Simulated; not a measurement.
Response to strain in NbSi2

Base system: NbSi$_{2}$ (space group P6_222, No. 180).

```yaml
crystal:
  lattice:
    - [4.76750, 0.00000, 0.00000]
    - [-2.38375, 4.12877, 0.00000]
    - [0.00000, 0.00000, 6.57584]
  atoms:
    - { symbol: Nb, position: [0.50000, 0.00000, 0.00000] }
    - { symbol: Nb, position: [0.50000, 0.50000, 0.33333] }
    - { symbol: Nb, position: [0.00000, 0.50000, 0.66667] }
    - { symbol: Si, position: [0.15966, 0.31931, 0.00000] }
    - { symbol: Si, position: [0.84034, 0.15966, 0.33333] }
    - { symbol: Si, position: [0.68069, 0.84034, 0.66667] }
    - { symbol: Si, position: [0.84034, 0.68069, 0.00000] }
    - { symbol: Si, position: [0.15966, 0.84034, 0.33333] }
    - { symbol: Si, position: [0.31931, 0.15966, 0.66667] }
```

Cartesian axes are those of the cell as printed.

Strains are applied to the cell. Under biaxial strain and shear the free atomic positions relax, and under biaxial strain the out-of-plane vector does too; under isotropic strain the atoms keep the base's fractional positions.

Computed with PBEsol (PAW, no SOC).

Notes on the quantities. pressure: mean of the normal stresses, compression positive.

```json
[
 {"variant": "base", "pressure": "0.0 GPa", "shortest interatomic distance": "2.558 Å"},
 {"variant": "biaxial strain −0.61 %, plane normal [001], relaxed out of plane", "pressure": "1.8 GPa", "shortest interatomic distance": "2.559 Å"},
 {"variant": "biaxial strain +0.69 %, plane normal [001], relaxed out of plane", "pressure": "-1.9 GPa", "shortest interatomic distance": "2.557 Å"},
 {"variant": "biaxial strain +0.83 %, plane normal [001], relaxed out of plane", "pressure": "-2.2 GPa", "shortest interatomic distance": "2.557 Å"},
 {"variant": "biaxial strain +2.39 %, plane normal [001], relaxed out of plane", "pressure": "-5.9 GPa", "shortest interatomic distance": "2.555 Å"},
 {"variant": "isotropic strain +4.52 %", "pressure": "-18.7 GPa", "shortest interatomic distance": "2.673 Å"},
 {"variant": "tensor shear ε_yz = +0.87 %", "pressure": "0.0 GPa", "shortest interatomic distance": "2.546 Å"}
]
```

Without a gap, meshes like the base's 11×11×7 leave anisotropic stresses uncertain by several tenths of a GPa, and small strain energies with them. Stability against distortions was not tested. All final runs are without spin polarisation. An odd electron count without spin: NbSi2.
